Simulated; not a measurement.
Base system: MgTe in the zinc blende structure (space group F-43m, No. 216; a = 6.509 Å). Axes: x, y, z lie along the cube axes.

The values are results of Kohn–Sham DFT with the PBE functional, run with PAW and 420 eV plane waves, no spin-orbit coupling, not measurements.

Base values:

The valence-band top at Γ comes out as 0.00, 0.00, 0.00 eV. The electron mass is 0.17 mₑ (at Γ) and the band gap is 2.33 eV.

One thing is altered: uniaxial strain ε_zz = −1.50 %, all other strain components held at zero; the atoms relax in the strained cell.

**Question.** How does this affect the valence-band top at Γ?

**Answer.** The valence-band top at Γ (three highest levels, from the VBM) becomes 0.00, -0.04, -0.04 eV (base: 0.00, 0.00, 0.00 eV).

**Question.** How does this affect the energy relative to the base?

**Answer.** The energy increases by 1.1 meV/atom.

**Question.** How does this affect the electron mass?

**Answer.** The electron mass remains 0.17 mₑ (at Γ).

**Question.** What happens to the band gap?

**Answer.** The band gap increases by 0.04 eV (2.33 eV → 2.37 eV).

With Te present, leaving out spin-orbit coupling can change the band edges. Effective masses come from finite differences of ±0.01 Å⁻¹. No phonon test of stability was made.
